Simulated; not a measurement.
## By hand: formation energy of V2SiN (P6₃/mmc) from the elements

This concerns the formation energy of V2SiN (P6₃/mmc) from the elements. Reaction: Si (diamond) + 2 V (bcc) + 1/2 N2 (gas) → V2SiN (P6₃/mmc). Negative: the products are lower in energy. The value is per atom of the solid.

V2SiN (P6₃/mmc), 8 atoms in the cell; this is a structure built by hand that this text hasn't matched to a measured one; spin state with PBE: no moments. Conventional cell: a = 2.929 Å, b = 2.929 Å, c = 12.079 Å, α = 90.00°, β = 90.00°, γ = 120.00°.

Setting: static, neutral cells (PAW) whose structures rest at the PBE level. The program runs with its default PAW set. Other levels take these structures. The lattices are those relaxed with PBE, so at other levels the solids can be strained, which adds to the spread. A dispersion term (D3(BJ), or D4 for r2SCAN) was computed beside these levels and is taken off wherever the name lacks it. The d electrons get no Hubbard U.

Total energies of the cells in eV, at zero smearing width. They compare only within one column; the weights balance every element.

| cell | atoms | weight | PBE | RPBE |
|---|---|---|---|---|
| V2SiN (P6₃/mmc) | 8 | +1 | -13695.45524 | -13721.92034 |
| Si (diamond) | 2 | −1 | -1271.61962 | -1277.80405 |
| V (bcc) | 1 | −4 | -2912.41139 | -2916.82096 |
| N2 (gas) | 2 | −1 | -768.02626 | -771.50821 |

PBE: (-13695.45524) − (-1271.61962) − 4 × (-2912.41139) − (-768.02626) = -6.164 eV; dividing by 8 atoms gives -0.77 eV/atom.

RPBE: (-13721.92034) − (-1277.80405) − 4 × (-2916.82096) − (-771.50821) = -5.324 eV; dividing by 8 atoms gives -0.67 eV/atom.

What follows from the PBE value: A formula unit of V2SiN has 4 atoms, so it forms with -0.7705 × 4 = -3.082 eV, or -297.4 kJ/mol at 96.485 kJ/mol per eV.
